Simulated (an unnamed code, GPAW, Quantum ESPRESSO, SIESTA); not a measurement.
One structure in several programs: NbN (Fm-3m, 2 atoms in the cell)

Self-consistent single point, at a second geometry (lattice scaled by 0.98). First geometry:

```xyz
2
Lattice="0.0000 2.1950 2.1950 2.1950 0.0000 2.1950 2.1950 2.1950 0.0000" Properties=species:S:1:pos:R:3 pbc="T T T"
Nb     0.0000     0.0000     0.0000
N      2.1950     2.1950     2.1950
```

Shared settings, as the unnamed code writes them: kpoints.mp_grid.grid = 17 17 17; scf.occupations.method = gaussian; scf.occupations.width = 0.136 eV. Potentials and cutoffs stand in the table.

| code | model | ΔF from the first geometry (meV/atom) | pressure (GPa) | cutoff |
|---|---|---|---|---|
| GPAW | PBE, GPAW PAW datasets PBE (gpaw-data 1.0.1) | 59.9 | – | 900 eV |
| SIESTA | GGA PBE, numerical atomic orbitals DZP, PseudoDojo PBE standard norm-conserving potentials (rewritten from UPF to PSML) | 100.1 | 39.34 | grid 300 Ry |
| unnamed code | PBE, default PAW files | 69.5 | 29.68 | default |
| Quantum ESPRESSO | PBE, PseudoDojo standard norm-conserving (PBE) pseudopotentials | 71.0 | 30.57 | 85 Ry |

For the unnamed code (by 0.4 GPa) the energy change implies a higher mean pressure, against the two pressures, than for the other programs: a sign of finite-basis (Pulay) stress.

A dash marks a value that a program does not give, or that is left out as unsure.

On the unnamed code's run: spin polarisation is off.

The spread over the programs that give each value: ΔF from the first geometry within 40.2 meV/atom; pressure within 9.66 GPa.

SIESTA uses small atom-centred bases, whose incompleteness enters pressures, forces and empty levels differently from a plane-wave cutoff. The unnamed code's pressure is given at a fixed set of plane waves, as the other plane-wave codes print theirs; with its correction for the finite basis it is 30.14 GPa (the shift of 0.45 GPa shows how far the cutoff is from converged). The pressure of GPAW is left out: its cutoff lies under the one at which its stress was checked. In the pressure, SIESTA (by 9.21) lies more than 1 GPa from the median of the plane-wave programs.

The starting cell has typed, rounded lattice constants, without a prior relaxation at this level. For this run, on top of that: lattice scaled by 0.98.

Left out of this page: ABINIT (with a known weakness of the program); Elk and FLEUR (not drawn, or without a comparable value).

Keys are those of the unnamed code.
